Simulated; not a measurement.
**A computed series for Se: response to strain**

The parent structure is Se (space group P3_121, No. 152; a = 4.535 Å, c = 5.041 Å; made of chains). Axes: x lies along a and z along c of the hexagonal cell.

Strains are applied to the cell and any free atomic positions relax; under biaxial strain the out-of-plane vector relaxes too; under stress the whole cell relaxes.

All numbers come from Kohn–Sham DFT with the PBE functional, run with PAW and 420 eV plane waves, no spin-orbit coupling.

Notes on the quantities. energy relative to the base: free energy F.

| case | volume per atom | energy relative to the base | electron mass | gap character |
|---|---|---|---|---|
| base | 29.92 Å³ | 0 meV/atom | 0.16 mₑ along c, 0.37 mₑ across (at H) | indirect, L → H |
| biaxial strain +3.40 %, plane normal [001], relaxed out of plane | 31.77 Å³ | – | 0.19 mₑ out of plane, 0.51 mₑ in plane (at H) | indirect, L → H |
| isotropic strain −1.55 % | 28.55 Å³ | +2.8 meV/atom | 0.16 mₑ along c, 0.34 mₑ across (at H) | indirect, L → H |
| isotropic strain −0.33 % | 29.63 Å³ | +0.1 meV/atom | 0.16 mₑ along c, 0.37 mₑ across (at H) | indirect, L → H |
| isotropic strain +2.86 % | 32.57 Å³ | +8.8 meV/atom | 0.16 mₑ along c, 0.45 mₑ across (at H) | indirect, L → H |
| isotropic strain +4.95 % | 34.59 Å³ | +25 meV/atom | 0.16 mₑ along c, 0.50 mₑ across (at H) | indirect, L → H |
| uniaxial strain ε_zz = +1.90 % | 30.49 Å³ | +2.3 meV/atom | 0.15 mₑ along z, 0.35 mₑ across (at H) | indirect, L → H |
| tensor shear ε_xy = −0.41 % | 29.92 Å³ | 0.0 meV/atom | – | indirect, R₂ → k = (3/8, 3/8, 0.429) in the run's primitive reciprocal basis |
| tensor shear ε_yz = −0.76 % | 29.92 Å³ | +0.2 meV/atom | 0.36 mₑ along x, 0.39 mₑ along y, 0.16 mₑ along z (off the base's special points) | indirect, L₂ → D |
| uniaxial stress, 0.5 GPa tension along z | 29.60 Å³ | +0.4 meV/atom | 0.15 mₑ along z, 0.33 mₑ across (at H) | indirect, L → H |

Effective masses come from finite differences of ±0.01 Å⁻¹. Stability under load was not tested beyond the relaxation. No dispersion term is included, though the crystal is made of layers, chains or molecules, so its spacings can come out too wide. k-point labels follow each cell's own Brillouin zone.
